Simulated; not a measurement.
The parent structure is KMgF₃ in the cubic perovskite structure (space group Pm-3m, No. 221; a = 3.991 Å).

The change: a hydrostatic pressure of 0.3 GPa.

Levels (PAW): PBEsol (420 eV, no SOC); HSE06 (420 eV, no spin-orbit coupling).

The geometry is relaxed with PBEsol.

| Item | Result |
|---|---|
| PBEsol lowest conduction level above the VBM at special points | Γ 7.15 eV; X 9.97 eV; R 10.32 eV |

Problem. How does going to HSE06 change the lowest conduction level above the VBM at special points?

Solution. The lowest conduction level above the VBM at special points becomes Γ 9.58 eV; X 12.43 eV; R 12.88 eV (PBEsol: Γ 7.15 eV; X 9.97 eV; R 10.32 eV).

Single points use the geometry relaxed with PBEsol. HSE06 was sampled on its mesh, a few special points and the semilocal edge points, so its gap is an upper bound. The levels and masses belong to the bands next to the band gap. Load acts through the strain it causes; cell and atoms are relaxed under it. Stability against distortions was not tested.
